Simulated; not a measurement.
A computed series for GaN: response to strain

The parent structure is GaN in the zinc blende structure (space group F-43m, No. 216; a = 4.498 Å). Axes: x, y, z lie along the cube axes.

Strains are applied to the cell and any free atomic positions relax; under biaxial strain the out-of-plane vector relaxes too.

The values are results of r2SCAN/PAW, no SOC, not measurements.

Candidates:
(a) biaxial strain +2.08 %, plane normal [111], relaxed out of plane
(b) biaxial strain +1.25 %, plane normal [111], relaxed out of plane
(c) biaxial strain +0.83 %, plane normal [111], relaxed out of plane
(d) biaxial strain +0.42 %, plane normal [111], relaxed out of plane
(e) biaxial strain +1.67 %, plane normal [111], relaxed out of plane

Task: Order them by out-of-plane strain, lowest first.

Result: (a) biaxial strain +2.08 %, plane normal [111], relaxed out of plane (-0.87 %), (e) biaxial strain +1.67 %, plane normal [111], relaxed out of plane (-0.70 %), (b) biaxial strain +1.25 %, plane normal [111], relaxed out of plane (-0.53 %), (c) biaxial strain +0.83 %, plane normal [111], relaxed out of plane (-0.35 %), (d) biaxial strain +0.42 %, plane normal [111], relaxed out of plane (-0.18 %)

Whether these cells are dynamically stable was not tested. This is not the structure that GaN has at room temperature and ambient pressure.
